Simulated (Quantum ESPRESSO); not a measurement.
Quantum ESPRESSO 7.5, DFT, PBE, plane waves, PseudoDojo 0.5 standard norm-conserving PBE (local tails restored to the Coulomb form): MoS2 sheet, 1x1, atoms displaced, 3 atoms. Basis and mesh were picked for this test and aren't claimed converged.

- cell = 3.16, 3.16, 33.13 Å; 90, 90, 120°
- distance to the nearest atom = 2.36 to 2.43 Å
- task = scf
- k mesh = 5×5×1
- ecutwfc = 80 Ry
- ecutrho = 320 Ry
- occupations = fixed
- conv_thr = 3e-09 Ry
- tprnfor = true
- tstress = false
- k-point pools (-nk) = 8
- diagonalization = david (default)
- k-points computed = 13
- bands = 13
- electrons = 26
- G-vectors of the density = 186381
- FFT grid = 36×36×360

One run each.

All on 8 ranks. Base settings, kept where nothing else is said: mixing_mode = plain (default), mixing_beta = 0.7 (default), mixing_ndim = 8 (default). The settings tried:
- mixing_mode = local-TF, mixing_beta = 0.2
- mixing_mode = local-TF, mixing_beta = 0.1
- mixing_mode = TF, mixing_beta = 1
- mixing_beta = 1
- the base settings
- mixing_ndim = 4
- mixing_mode = TF, mixing_beta = 0.2
- mixing_mode = TF, mixing_beta = 0.1
- mixing_beta = 0.2
- mixing_ndim = 2
- mixing_beta = 0.4
- mixing_mode = local-TF
- mixing_beta = 0.1
- mixing_ndim = 16
- mixing_mode = TF
- mixing_mode = local-TF, mixing_beta = 0.4
- mixing_mode = TF, mixing_beta = 0.4

Task: Predict which of these converge in the fewest SCF iterations.

Result: Fewest SCF iterations, with those close behind: the base settings (18); mixing_beta = 1 (18); mixing_beta = 0.4 (19); mixing_ndim = 16 (20). Most among those that reach the base run's result: mixing_mode = TF, mixing_beta = 0.2 (96). No convergence: mixing_mode = TF, mixing_beta = 0.1 (not converged after the 100 iterations allowed); mixing_mode = local-TF, mixing_beta = 0.1 (not converged after the 100 iterations allowed).

```tsv
setting	SCF iterations	end
the base settings	18	converged
mixing_beta = 1	18	converged
mixing_beta = 0.4	19	converged
mixing_ndim = 16	20	converged
mixing_mode = local-TF	22	converged
mixing_beta = 0.2	26	converged
mixing_ndim = 4	27	converged
mixing_beta = 0.1	29	converged
mixing_ndim = 2	30	converged
mixing_mode = local-TF, mixing_beta = 0.4	32	converged
mixing_mode = local-TF, mixing_beta = 0.2	41	converged
mixing_mode = TF, mixing_beta = 1	47	converged
mixing_mode = TF	52	converged
mixing_mode = TF, mixing_beta = 0.4	74	converged
mixing_mode = TF, mixing_beta = 0.2	96	converged
mixing_mode = TF, mixing_beta = 0.1	100	not converged
mixing_mode = local-TF, mixing_beta = 0.1	100	not converged
```
